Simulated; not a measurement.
## Ru on the 1x1 (0001) surface of corundum (cut with top plane Al), one in a 1x1 cell, started at the site 'bridge O-O (span 2.6 Å)'

Host crystal: corundum, with a band gap (PBE, scalar-relativistic without spin-orbit coupling).

Computed with PBE (plane waves to 420 eV, PAW).

Set-up: 21 atoms, 6.7 Å thick at the start under the adsorbate (thin: gaps and levels are the slab's own); mesh 6x6x1; 0.01 eV smearing; dipole correction on; 9 atoms held, the rest relaxed; no symmetry held; spin-polarised, ending with about 2.4 μB a cell, a value that depends on the mesh; orders that need a larger cell were not tried, no spin-orbit, no U, no dispersion correction. The slab shows no gap over 0.05 eV on its mesh. At the end its nearest neighbours are 3 O, with the closest Al at 2.90 Å. In PBE it is, or lies within 0.03 eV of, the lowest of the starts that converged.

```json
{
 "adsorption energy against an atom of hcp Ru": "4.76 eV",
 "work_function_of_the_top_face": "4.11 eV",
 "change_of_the_step_from_the_bottom_to_the_top_vacuum_level_against_the_clean_slab": "-0.12 eV",
 "energy_released_by_relaxation": "1.23 eV",
 "height of the binding atom over the mean of the host atoms within 0.3 Å of the top one": "0.969 Å",
 "nearest_host_atoms_of_the_binding_atom": "O at 2.25 Å, O at 2.28 Å, O at 2.30 Å",
 "largest_move_of_a_host_atom": "0.63 Å",
 "caution": "the clean host was not checked against rearrangement in a larger or rattled cell",
 "note": "in the relaxation the adsorbate left its starting site by 0.8 Å",
 "cost": "roughly 30 core-minutes"
}
```

A negative adsorption energy means that the adsorbate is more stable on the surface than in its reference.
